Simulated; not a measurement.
Start from BaTiO₃ (space group P4mm, No. 99).

```yaml
crystal:
  lattice:
    - [3.98546, 0.00000, 0.00000]
    - [0.00000, 3.98546, 0.00000]
    - [0.00000, 0.00000, 4.20133]
  atoms:
    - { symbol: Ti, position: [0.50000, 0.50000, 0.45767] }
    - { symbol: Ba, position: [0.00000, 0.00000, 0.94044] }
    - { symbol: O, position: [0.50000, 0.50000, 0.88899] }
    - { symbol: O, position: [0.50000, 0.00000, 0.40945] }
    - { symbol: O, position: [0.00000, 0.50000, 0.40945] }
```

The values are results of DFT with PBE, PAW potentials and a 420 eV plane-wave cutoff, no spin-orbit coupling, not measurements.

Base values:

- Gap between the host's bands = 1.84 eV
- Gap character = indirect, A → Γ

Perturbation: 0.667 holes added to each cell, a density of 1.0×10^22 cm⁻³, with a uniform compensating background at fixed cell and a 300 K Fermi–Dirac width.

Problem. Estimate the effect on the largest internal atomic displacement, gap between the host's bands, Fermi level from band edge and gap character.

Solution. The largest internal atomic displacement amounts to 0.025 Å; the gap between the host's bands goes up by 0.38 eV (1.84 eV → 2.23 eV); the Fermi level relative to the doped band's edge (positive inside the band; to 0.05 eV) comes out as +0.40 eV; the gap character remains indirect, A → Γ.

Charged cell with a jellium background: band edges are those of the host's band count, and energies are not comparable with the neutral cell. No symmetry-breaking start was tried, so stability is untested. No spin polarisation for BaTiO3.
